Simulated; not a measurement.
BN (zinc blende, strained to R3m; not the layered rhombohedral phase), the program with r2SCAN, rigid bands: Condition of this run: biaxial stress in (111) of -18 GPa (compression positive) (the target of the relaxation). band gap 4.89 eV, N_c = 2.08e19 cm⁻³ and N_v = 2.41e19 cm⁻³ at 300 K, conductivity masses of 0.384 mₑ (electrons) and 0.649 mₑ (holes), both averaged over directions (under this strain holes are much lighter along [111] than in the (111) plane). Take k_BT = 0.02585 eV.

Q: A film of it is 3 nm thick. Estimate the confinement energies in an infinite well from the averaged masses.

A: ħ²π²/(2m t²) = 0.376 eV·nm²/(m/mₑ × t²) gives 109 meV for electrons and 64.4 meV for holes, so the gap would widen to about 5.06 eV. Finite barriers and nonparabolic bands lower this, and with several valleys or bands the heaviest mass along the normal sets the lowest level, not this average.

Q: Find the intrinsic carrier density and the intrinsic Fermi level.

A: n_i = √(N_c N_v) exp(−E_g/2k_BT) = 2.24e19 × exp(−94.58) = 1.9e-22 cm⁻³. The level lies (k_BT/2) ln(N_v/N_c) = 2 meV from mid-gap (positive towards the conduction band). Each 0.1 eV added to the gap lowers n_i by a factor of 6.9.

Q: What thermal injection velocity √(2k_BT/πm) limits a ballistic channel?

A: 8.68e6 cm/s for electrons and 6.68e6 cm/s for holes, a ratio of √(m_h/m_e) = 1.30, for dilute carriers.

Rigid, parabolic bands with the computed gap; masses take one relaxation time for all states. Spin-orbit coupling is left out. Geometry: cell and atoms relaxed with PBEsol.
